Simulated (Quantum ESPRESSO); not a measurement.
## Convergence test for YN₃O₁₀ (P-1, 28 atoms in the cell)

```yaml
crystal:
  lattice:
    - [7.41040, 0.00000, 0.00000]
    - [3.62616, 7.09093, 0.00000]
    - [2.63645, 2.61741, 7.32183]
  atoms:
    - { symbol: Y, position: [0.46736, 0.73047, 0.57185] }
    - { symbol: Y, position: [0.53264, 0.26953, 0.42815] }
    - { symbol: N, position: [0.09724, 0.71308, 0.81068] }
    - { symbol: N, position: [0.90276, 0.28692, 0.18932] }
    - { symbol: N, position: [0.40632, 0.79542, 0.21492] }
    - { symbol: N, position: [0.59368, 0.20458, 0.78508] }
    - { symbol: N, position: [0.83540, 0.81310, 0.33912] }
    - { symbol: N, position: [0.16460, 0.18690, 0.66088] }
    - { symbol: O, position: [0.69793, 0.61057, 0.77895] }
    - { symbol: O, position: [0.30207, 0.38943, 0.22105] }
    - { symbol: O, position: [0.26307, 0.66562, 0.86923] }
    - { symbol: O, position: [0.73693, 0.33438, 0.13077] }
    - { symbol: O, position: [0.11413, 0.76537, 0.63596] }
    - { symbol: O, position: [0.88587, 0.23463, 0.36404] }
    - { symbol: O, position: [0.93768, 0.70952, 0.91398] }
    - { symbol: O, position: [0.06232, 0.29048, 0.08602] }
    - { symbol: O, position: [0.44067, 0.61999, 0.35096] }
    - { symbol: O, position: [0.55933, 0.38001, 0.64904] }
    - { symbol: O, position: [0.38596, 0.93528, 0.26401] }
    - { symbol: O, position: [0.61404, 0.06472, 0.73599] }
    - { symbol: O, position: [0.39704, 0.81263, 0.06396] }
    - { symbol: O, position: [0.60296, 0.18737, 0.93604] }
    - { symbol: O, position: [0.68318, 0.93212, 0.42607] }
    - { symbol: O, position: [0.31682, 0.06788, 0.57393] }
    - { symbol: O, position: [0.81267, 0.65186, 0.37263] }
    - { symbol: O, position: [0.18733, 0.34814, 0.62737] }
    - { symbol: O, position: [0.97838, 0.85985, 0.23934] }
    - { symbol: O, position: [0.02162, 0.14015, 0.76066] }
```

Computed with LDA (PZ), GBRV 1.5 ultrasoft (LDA) pseudopotentials (plane waves; Quantum ESPRESSO 7.5).

The starting cell comes from a database of computed structures (which also holds hypothetical and non-ambient phases and stackings), without a prior relaxation at this level. In the base run, with a pressure of about -8 GPa the cell is away from its equilibrium volume at this level. The cell is hypothetical: it looks like yttrium nitrate monohydrate with the hydrogens of the water missing, which leaves one oxygen per formula unit bound only to Y. It was run without spin polarization, so a magnetic state was not tried. In the base run, forces exceed 1 eV/Å. Without a gap this mesh is coarse (it stands for a supercell whose shortest vector is 15 Å).

Held fixed: ecutwfc = 40 Ry; ecutrho = 320 Ry; occupations = smearing; smearing = gaussian; degauss = 0.0073499 Ry; potentials = {Y: y_lda_v1.4.uspp.F.UPF, N: n_lda_v1.2.uspp.F.UPF, O: o_lda_v1.2.uspp.F.UPF}; K_POINTS = automatic 2 2 2 0 0 0.

ΔF is the free energy per atom less that of the last row (7.3e-14 Ry).

The series runs over conv_thr = 0.0073 Ry; 0.00073 Ry; 7.3e-05 Ry; 7.3e-06 Ry; 7.3e-07 Ry; 7.3e-08 Ry; 7.3e-10 Ry; 1e-10 Ry; 7.3e-12 Ry; 7.3e-14 Ry.

Q: From which setting on does the energy stay within 0.5 meV/atom of the last one?

A: From conv_thr = 0.00073 Ry on; the one before it is off by 0.81 meV/atom.

```tsv
conv_thr	ΔF (meV/atom)	pressure (GPa)	largest force (eV/Å)	iterations
0.0073 Ry	0.81	-7.59	1.416	10
0.00073 Ry	0.17	-7.49	1.352	11
7.3e-05 Ry	0.01	-7.65	1.341	14
7.3e-06 Ry	0.00	-7.67	1.313	16
7.3e-07 Ry	0.00	-7.64	1.310	18
7.3e-08 Ry	0.00	-7.64	1.310	20
7.3e-10 Ry	0.00	-7.64	1.310	24
1e-10 Ry	0.00	-7.64	1.310	25
7.3e-12 Ry	0.00	-7.64	1.310	28
7.3e-14 Ry	0.00	-7.64	1.310	32
```
